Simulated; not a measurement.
# CO on the 1x1 (100) surface of rock-salt TiC (cut with top plane C + Ti), one in a 2x2 cell, started at the site 'top C'

Host crystal: rock-salt TiC, a metal or without a clear band gap (PBE).

The numbers are results of r2SCAN, at the PBE geometry (plane waves to 500 eV, PAW), not measurements.

Slab: 34 atoms, 6.6 Å thick at the start under the adsorbate (thin: gaps and levels are the slab's own); k 5x5x1, smearing 0.1 eV, dipole-corrected; single point; on the structure that PBE left under its start's symmetry; no spin, no spin-orbit, no U, no dispersion correction. At the end it is bonded to C. In PBE it is, or lies within 0.03 eV of, the lowest of the starts that converged; the order may differ at this level.

```
Quantity                                                                                                                  Value
--------------------------------------------------------------------------------------  ---------------------------------------
adsorption energy against CO(g) at the same level                                                                      -1.40 eV
work function of the top face                                                                                           4.82 eV
change of the work function                                                                                             0.31 eV
change of the step from the bottom to the top vacuum level, against the clean slab                                      0.34 eV
height of the binding atom over the mean of the host atoms within 0.3 Å of the top one                                  1.493 Å
nearest host atoms of the binding atom                                                  C at 1.32 Å, Ti at 2.79 Å, Ti at 2.79 Å
cost                                                                                                     roughly 3 core-minutes
```

A negative adsorption energy means that the adsorbate is more stable on the surface than in its reference.
